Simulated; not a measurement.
Base system: Os in the hcp (Mg type) structure (space group P6_3/mmc, No. 194; a = 2.755 Å, c = 4.344 Å). Axes: x lies along a and z along c of the hexagonal cell.

All numbers come from PBE (PAW, no spin-orbit coupling), earlier PAW set.

Modification: a free-standing slab of 5 layers (5 atoms, 1 a layer) is cut normal to the z axis, with 15 Å of vacuum and the in-plane cell held at bulk.

Question: Estimate the effect on the excess energy per area of both faces, change of the spacing d12 from its bulk value of 2.172 Å and change of the spacing d23 from its bulk value of 2.172 Å.

Answer: The excess energy per area of both faces (slab less bulk energy over the cell's area: twice a surface energy) comes out as 6.1 J/m² (uncertain by up to 0.1 J/m²); the change of the spacing d12 from its bulk value of 2.172 Å is -3.9 %; the change of the spacing d23 from its bulk value of 2.172 Å comes out as +1.0 %.

Slab and bulk use different k-meshes, which limits the precision of the excess energy. Whether these cells are dynamically stable was not tested. The final runs are not spin-polarised.
